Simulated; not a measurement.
Start of a relaxation of Be 12R (hcch) (a stacking that need not occur in nature):

```
CELL_PARAMETERS angstrom
      2.23373     0.00000     0.00000
     -1.11686     1.93446     0.00000
      0.00000     0.00000    21.88595
ATOMIC_POSITIONS crystal
  Be 0.00000 0.00000 0.00000
  Be 0.66667 0.33333 0.08333
  Be 0.33333 0.66667 0.16667
  Be 0.00000 0.00000 0.25000
  Be 0.33333 0.66667 0.33333
  Be 0.00000 0.00000 0.41667
  Be 0.66667 0.33333 0.50000
  Be 0.33333 0.66667 0.58333
  Be 0.66667 0.33333 0.66667
  Be 0.33333 0.66667 0.75000
  Be 0.00000 0.00000 0.83333
  Be 0.66667 0.33333 0.91667
```

The numbers are results of PBE (plane waves to 420 eV, PAW), not measurements. Spin–orbit coupling is left out. Its k-point mesh 27×27×4, Fermi–Dirac width 0.1 eV.

Held fixed: nothing of the cell; free forces relaxed under 0.01 eV/Å.

What does it relax into, and how much energy is released?

The energy falls by 0.046 eV, and the end has space group R-3m, which the start had and the run cannot lower.

```
CELL_PARAMETERS angstrom
      2.25075     0.00000     0.00000
     -1.12537     1.94921     0.00000
      0.00000     0.00000    21.58225
ATOMIC_POSITIONS crystal
  Be 0.00000 0.00000 0.99929
  Be 0.66667 0.33333 0.08259
  Be 0.33333 0.66667 0.16741
  Be 0.00000 0.00000 0.25071
  Be 0.33333 0.66667 0.33262
  Be 0.00000 0.00000 0.41593
  Be 0.66667 0.33333 0.50074
  Be 0.33333 0.66667 0.58404
  Be 0.66667 0.33333 0.66596
  Be 0.33333 0.66667 0.74926
  Be 0.00000 0.00000 0.83407
  Be 0.66667 0.33333 0.91738
```
